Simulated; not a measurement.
Consider the reaction energy. Reaction: 1/3 HC24 (P1) + 1/2 H2 (gas) → 4/3 HC6 (Cm). A negative value means that the right-hand side lies lower.

HC6 (Cm), 14 atoms in the cell; this is a structure built by hand that this text hasn't matched to a measured one, k-point mesh 14×14×6 on the run's own vectors.
```xyz
14
Lattice="0.0000 2.4673 0.0000 6.4222 -1.2337 -0.1291 0.1355 0.0000 -7.5530" Properties=species:S:1:pos:R:3 pbc="T T T"
C     -0.2005     2.4673     0.0104
C      5.5077     0.0000    -0.1059
C      0.2704     2.4673    -3.5222
C      5.1976     1.2337    -3.7734
C      4.0814     0.0000    -0.0784
C      3.3688     1.2337    -0.0648
C      4.5103     0.0000    -3.8341
C      3.0618     0.0000    -3.9593
C      1.9425     1.2337    -0.0356
C      1.2286     0.0000    -0.0197
C      2.3742     1.2337    -4.0209
C      0.8798     1.2337    -4.1450
H      0.5403     2.4673    -2.4509
H      0.6101     1.2337    -5.2159
```

HC24 (P1), 25 atoms in the cell; this is a structure built by hand that this text hasn't matched to a measured one, k-point mesh 7×5×5 on the run's own vectors.
```
CELL_PARAMETERS angstrom
      4.93988    -0.00068     0.00103
     -1.23586     6.41740    -0.01189
      0.00140    -0.01221     6.83041
ATOMIC_POSITIONS crystal
  C  0.89474 0.05139 0.03985
  C  0.66795 0.16481 0.99664
  C  0.11410 0.94448 0.50899
  C  0.16971 0.16686 0.50860
  C  0.39525 0.05307 0.99565
  C  0.17832 0.16502 0.99624
  C  0.61381 0.94446 0.50881
  C  0.66935 0.16689 0.50857
  C  0.22947 0.38356 0.99019
  C  0.00586 0.49476 0.99286
  C  0.44734 0.27802 0.50685
  C  0.50284 0.50014 0.50584
  C  0.72665 0.38414 0.99062
  C  0.50574 0.49517 0.98647
  C  0.94734 0.27804 0.50769
  C  0.00288 0.50022 0.50638
  C  0.56178 0.71759 0.99355
  C  0.33941 0.82830 0.99919
  C  0.78059 0.61112 0.50628
  C  0.83610 0.83329 0.50866
  C  0.06104 0.71609 0.99648
  C  0.83762 0.82326 0.99984
  C  0.28067 0.61123 0.50613
  C  0.33618 0.83329 0.50791
  H  0.89527 0.05479 0.20444
```

An isolated H2 molecule (singlet) in a box of 11 × 11 × 13 Å.

Plane-wave PAW calculations with the program, its PAW set soft_1, cutoff 420 eV, 500 eV for r2SCAN. The structures are at rest with PBE+D3(BJ); other levels are single points on them. No starting magnetic moments were set. The HC24 cell has an odd number of electrons, with a single H bound to carbon, so a spin-polarised state of it may lie lower and would make the reaction energy less negative. Neutral cells; Fermi-Dirac smearing of at most 0.05 eV in the solids, energies taken to zero width. The lattices are those relaxed with PBE+D3(BJ), so at other levels the solids can be strained, which adds to the spread. Larger cells are relaxed from a start prepared with the learned potential CHGNet, on a coarser mesh till forces fall under 0.03 eV/Å, which some starts already meet. A dispersion term (D3(BJ), or D4 for r2SCAN) was computed beside these levels and is taken off wherever the name lacks it. Space groups of crystals are read within 0.01 Å. Static lattices, no vibrational contributions. Cells are local rest points, mostly with their start's symmetry.

### Question
Estimate the value that PBE+D3(BJ) returns for this input.

### Answer
-0.25 eV, for 1/3 HC24 (P1) + 1/2 H2 (gas) → 4/3 HC6 (Cm).

### Question
What do the other levels give, and how wide is the spread?

### Answer
| Method | value (eV) | less PBE+D3(BJ) |
|---|---|---|
| PBE | -0.30 | -0.05 |
| r2SCAN+D4 | -0.25 | 0.00 |

The levels shown span only 0.05 eV, too little to tell them apart.
